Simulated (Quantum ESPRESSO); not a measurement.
Quantum ESPRESSO 7.5 runs on several systems. Levels: (1) DFT, PBE, plane waves, PseudoDojo 0.5 standard norm-conserving PBE (local tails restored to the Coulomb form); (2) DFT, PBE, plane waves, SSSP 1.1.2 efficiency PBE. Common settings: task = scf, occupations = smearing, tprnfor = true, tstress = false, k-point pools (-nk) = 8, diagonalization = david (default), mixing_mode = plain (default), mixing_beta = 0.7 (default), mixing_ndim = 8 (default).

One run each, counts alone.

```
no.                                                                                                                   system                  kind  level  k_points  ecutwfc  ecutrho  smearing   degauss    conv_thr           cell edges (Å)  k-points computed  bands  electrons   layout  SCF iterations
---  -----------------------------------------------------------------------------------------------------------------------  --------------------  -----  --------  -------  -------  --------  --------  ----------  -----------------------  -----------------  -----  ---------  -------  --------------
1                                                                                           fcc Pt, atoms displaced, 4 atoms           metal, bulk    (1)     3×3×6    84 Ry   336 Ry        mv   0.02 Ry    4e-09 Ry              5.5×5.5×2.8                 28     43         72  8 ranks              11
2    zinc-blende GaAs with 3 In on Ga sites, atoms displaced (In3As8Ga5), unrelaxed at the host's lattice constant, 16 atoms        compound, bulk    (2)     2×2×2    45 Ry   360 Ry  gaussian  0.005 Ry  1.6e-08 Ry              8.0×8.0×8.0                  8     86        144  8 ranks              14
3                                                   Cu(111) slab of 7 layers, 1x1, atoms displaced (Cu7), unrelaxed, 7 atoms  metal, slab or sheet    (2)     6×6×1    45 Ry   360 Ry        mv   0.02 Ry    7e-09 Ry   2.6×2.6×21.5, vacuum 9                 20     80        133  8 ranks              41
4                                   fcc Al with 2 Cu on Al sites (Al6Cu2), unrelaxed at the host's lattice constant, 8 atoms           metal, bulk    (2)     5×5×5    45 Ry   360 Ry        mv   0.02 Ry    8e-09 Ry              5.7×5.7×5.7                 39     34         56  8 ranks              28
5    diamond-structure Si with 3 B on Si sites, atoms displaced (Si13B3), unrelaxed at the host's lattice constant, 16 atoms        compound, bulk    (1)     2×2×2    76 Ry   304 Ry  gaussian  0.005 Ry  1.6e-08 Ry              7.7×7.7×7.7                  8     37         61  8 ranks              15
6                                                          W(110) slab of 3 layers, 1x1, atoms displaced, unrelaxed, 3 atoms  metal, slab or sheet    (2)     8×9×1    45 Ry   360 Ry        mv   0.02 Ry    3e-09 Ry  3.2×2.7×16.5, vacuum 12                 69     25         42  8 ranks              13
7                                                                                                    CsCl-type NiAl, 4 atoms           metal, bulk    (2)   6×12×12    45 Ry   360 Ry        mv   0.02 Ry    4e-09 Ry              5.8×2.9×2.9                112     25         42  8 ranks              23
8    diamond-structure Si with 4 P on Si sites, atoms displaced (Si12P4), unrelaxed at the host's lattice constant, 16 atoms        compound, bulk    (1)     3×3×3    44 Ry   176 Ry  gaussian  0.005 Ry  1.6e-08 Ry              7.7×7.7×7.7                 14     41         68  8 ranks              12
```

Changes, each made alone in every run:
A. diagonalization: david (default) → rmm-davidson; diago_rmm_ndim: 4 (default) → 6
B. diagonalization: david (default) → rmm-davidson

**Question.** For which of these systems does each change cut the SCF iterations by over a quarter (and by three or more), and for which does it raise them so?

**Answer.** 
- A helps for no system and costs for 2, 3, 6, 7; within the bar: 1, 4, 5, 8. Ratios by kind (metal, bulk: 0.96 to 1.4; compound, bulk: 1.1 to 1.7).
- B helps for no system and costs for 2, 3, 6; within the bar: 1, 4, 5, 7, 8. Ratios by kind (metal, bulk: 0.79 to 1.2; compound, bulk: 1.1 to 2.4).

| no. | before | A (ratio) | B (ratio) |
|---|---|---|---|
| 1 | 11 | 13 (1.2) | 13 (1.2) |
| 2 | 14 | 24 (1.7) | 34 (2.4) |
| 3 | 41 | 73 (1.8) | 84 (2.0) |
| 4 | 28 | 27 (0.96) | 22 (0.79) |
| 5 | 15 | 16 (1.1) | 16 (1.1) |
| 6 | 13 | 34 (2.6) | 32 (2.5) |
| 7 | 23 | 33 (1.4) | 26 (1.1) |
| 8 | 12 | 13 (1.1) | 13 (1.1) |

Pairs with a ratio agree in their result (bars such as 1.0 meV/atom in energy, 10 meV/Å in forces (largest component)). An iteration's cost differs between solvers, so these counts don't give the time.
